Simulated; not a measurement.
Worked example: self-consistent single point of CrO2 (P4_2/mnm, 6 atoms in the cell) in the unnamed code.

Method of the run: LDA (PW92), PAW files made with PBE (plane waves; the unnamed code).

```
CrO2
1.0
    4.45152     0.00000     0.00000
    0.00000     4.45152     0.00000
    0.00000     0.00000     2.94186
Cr O
2 4
Direct
  0.00000   0.00000   0.50000
  0.50000   0.50000   0.00000
  0.19726   0.19726   0.00000
  0.80274   0.80274   0.00000
  0.30274   0.69726   0.50000
  0.69726   0.30274   0.50000
```
Moments meant for the start (each program seeds them in its own way; μB, in the order of the atoms Cr Cr O O O O): 3.0 3.0 0.0 0.0 0.0 0.0.

Reference input (self-consistent single point, DFT, PBE, plane waves, PAW files): basis.ecutwfc = 30.9 Ry; kpoints.mp_grid.grid = 5 5 7; hamiltonian.xc = pbe; hamiltonian.pseudopotentials = {kind: paw} (the program's default PAW files); magnetization.spin_polarized = true; scf.occupations.method = fermi_dirac; scf.occupations.width = 0.0073 Ry. This run's input differs from it in these lines:

Unnamed-code input:
```diff
@@ -17,3 +17,3 @@
 hamiltonian:
-  xc: pbe
+  xc: lda
   pseudopotentials: { paw: { folder: ./paw }, kind: paw }
```

The program printed (abridged):

```
SCF iter   1: F=—  HF=-8869.098522 eV  |F-HF|=—  |Δ(HF+E_count)|=         —  Δρ=5.89e-2 (↑5.89e-2 ↓3.22e-2)  dr2=1.65e0  dr2_m=6.77e-1  M=3.995 μB ∫|m|=4.276 μB  β_m=0.30  ethr=3.10e-3  ⟨swp⟩=5.1  Hψ=5402  notcnv=0
Mixer restart at iter 1: flushing history
all-band conjugate gradients solve this SCF's bands
preconditioner: auto → Kerker (q_TF=auto, 2.677 Å⁻¹)
spin=Collinear: Kerker preconditioning applied to the charge; magnetization (m = ρ↑ − ρ↓) channel mixes plain (no charge-response kernel on spin).
   [... lines left out ...]
SCF iter   9: F=—  HF=-8868.542480 eV  |F-HF|=—  |Δ(HF+E_count)|=   1.19e-7  Δρ=7.34e-6 (↑6.26e-6 ↓7.34e-6)  dr2=1.05e-7  dr2_m=1.69e-9  M=3.997 μB ∫|m|=4.482 μB  β_m=0.99  ethr=3.17e-9  ⟨swp⟩=1.6  Hψ=2149  notcnv=0  defer=23
SCF iter  10: F=-8868.542480 eV  HF=-8868.542480 eV  |F-HF|=5.93e-8  |Δ(HF+E_count)|=   7.02e-9  Δρ=5.95e-6 (↑5.95e-6 ↓4.53e-6)  dr2=6.47e-8  dr2_m=3.95e-10  M=3.997 μB ∫|m|=4.482 μB  ethr=1.92e-10  ⟨swp⟩=4.3  Hψ=5692  notcnv=0
SCF 1 converged in 10 iterations: F = -8868.542480 eV  dr2 = 6.47e-8
Magnetization: 3.9966 μB (27.9983 up, 24.0017 down)
Absolute magnetization: 4.4817 μB (∫|ρ↑−ρ↓|, with the PAW one-centre terms)
Spin contamination: 0.0909 ħ² per cell (⟨S²⟩ above its minimum at these occupations)
Per-site moments (μB) at R_I (Å): [(1.7097602961392198, 0.7861707672873269), (1.7097602961392202, 0.7861707672873269), (-0.05090379860848865, 0.7861707672873269), (-0.050903798608488766, 0.7861707672873269), (-0.05090379860848839, [...]
Free energy (F): -8868.542480 eV
Internal energy: -8868.477816 eV  (E = F + TS)
E sigma→0 (E₀):  -8868.510148 eV
Entropy (-TS):   -0.064665 eV (-10.777 meV/atom)
Fermi energy:    10.072772 eV
--- Forces (eV/Å), atoms counted from 1 ---
  atom   1  Cr     0.00000000    -0.00000000     0.00000000
   [... lines left out ...]
  atom   6  O     -0.18438195     0.18438195     0.00000000
--- Stress (GPa, compression-positive) ---
      -16.804109       0.000000       0.000000
        0.000000     -16.804109       0.000000
        0.000000       0.000000     -22.283560
  P = ⅓ Tr σ = -18.6306 GPa (-186.306 kbar)
  The stress holds the Pulay correction. Without it, at fixed plane waves, as pw.x and ABINIT print it: P = -19.3719 GPa
```

The run converged in 10 iterations. Against the reference run the pressure goes from -2.67 to -18.63 GPa, the largest force goes from 0.130 to 0.261 eV/Å and the size of the net moment stays at 0.67 μB/atom.

The starting cell comes from a database of computed structures (which also holds hypothetical and non-ambient phases and stackings), without a prior relaxation at this level. Its lattice was rescaled by a random factor within 2.5 % of one. The magnetic order is the one reached from the typed start; others were not searched systematically. With a pressure of about -19 GPa the cell is away from its equilibrium volume at this level. The unnamed code's pressure includes its estimate of the finite-basis (Pulay) stress. Without the estimate this run gives -19.37 GPa.
